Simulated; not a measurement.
Starting structure for NH3 on the 1x1 (111) surface of fcc Al, one in a 2x2 cell, started at the site 'bridge Al-Al (span 2.9 Å)'.

```yaml
crystal:
  lattice:
    - [5.71619, 0.00000, 0.00000]
    - [-2.85810, 4.95037, 0.00000]
    - [0.00000, 0.00000, 26.50000]
  atoms:
    - { symbol: Al, position: [0.16667, 0.33333, 0.36842] }
    - { symbol: Al, position: [0.16667, 0.83333, 0.36842] }
    - { symbol: Al, position: [0.66667, 0.33333, 0.36842] }
    - { symbol: Al, position: [0.66667, 0.83333, 0.36842] }
    - { symbol: Al, position: [0.33333, 0.16667, 0.45674] }
    - { symbol: Al, position: [0.33333, 0.66667, 0.45674] }
    - { symbol: Al, position: [0.83333, 0.16667, 0.45674] }
    - { symbol: Al, position: [0.83333, 0.66667, 0.45674] }
    - { symbol: Al, position: [0.00000, 0.00000, 0.54326] }
    - { symbol: Al, position: [0.00000, 0.50000, 0.54326] }
    - { symbol: Al, position: [0.50000, 0.00000, 0.54326] }
    - { symbol: Al, position: [0.50000, 0.50000, 0.54326] }
    - { symbol: Al, position: [0.16667, 0.33333, 0.63158] }
    - { symbol: Al, position: [0.16667, 0.83333, 0.63158] }
    - { symbol: Al, position: [0.66667, 0.33333, 0.63158] }
    - { symbol: Al, position: [0.66667, 0.83333, 0.63158] }
    - { symbol: N, position: [0.16667, 0.08333, 0.70403] }
    - { symbol: H, position: [0.33111, 0.08333, 0.71837] }
    - { symbol: H, position: [0.16667, 0.24778, 0.71837] }
    - { symbol: H, position: [0.00222, 0.91889, 0.71837] }
```

Computed with PBE (plane waves to 420 eV, PAW).

Set-up: 20 atoms, 7.0 Å thick at the start under the adsorbate (thin: gaps and levels are the slab's own); mesh 6x6x1; 0.1 eV smearing; dipole correction on; 8 atoms held, the rest relaxed; no symmetry held; no spin, no spin-orbit, no U, no dispersion correction. Held atoms (counted from 1): 1, 2, 3, 4, 5, 6, 7, 8.

Problem. Which atoms move most when this structure relaxes, how far, and what energy is gained?

Solution. the energy falls by 1.19 eV. At the end it is bonded to Al. In PBE it is, or lies within 0.03 eV of, the lowest of the starts that converged. Moves over a fifth of the largest (Å, atoms counted from 1):

| atom | Δx | Δy | Δz |
|---|---|---|---|
| H18 | -0.79 | 1.67 | 0.37 |
| N17 | -0.71 | 1.24 | 0.40 |
| H19 | -1.05 | 0.96 | 0.37 |
| H20 | -0.30 | 1.09 | 0.37 |

Path of the relaxation:

```
step  E − E_final (eV)  largest force component (eV/Å)
----  ----------------  ------------------------------
1                1.186                           0.947
4                0.547                           0.232
7                0.370                           0.661
10               0.178                           0.249
14               0.028                           0.083
17               0.003                           0.076
20               0.001                           0.031
25               0.000                           0.024
```
